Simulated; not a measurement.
Take Mg₂Si (space group Fm-3m, No. 225; a = 6.340 Å) as the base.

The values are results of r2SCAN (PAW, scalar-relativistic without spin-orbit coupling), earlier PAW set, not measurements.

Carriers are added at fixed cell with a uniform background; the Fermi–Dirac width is that of 300 K.

One change was made to it. Results:

The Fermi level relative to the doped band's edge (positive inside the band; to 0.05 eV) amounts to +0.50 eV; the gap character is still indirect, Γ → X.

Task: Name the change that was made.
(A) electrons 1.5×10^21 cm⁻³
(B) holes 1.5×10^21 cm⁻³
(C) electrons 7.0×10^21 cm⁻³

Result: A, electrons 1.5×10^21 cm⁻³. For comparison, the Fermi level from band edge in the other runs: holes 1.5×10^21 cm⁻³ gives +0.25 eV; electrons 7.0×10^21 cm⁻³ gives +1.05 eV.

Carriers are added with a uniform compensating background; total energy and stress of such cells depend on the potential's zero and are not compared; many-body gap narrowing is missing at this level. Stability against distortions was not tested.
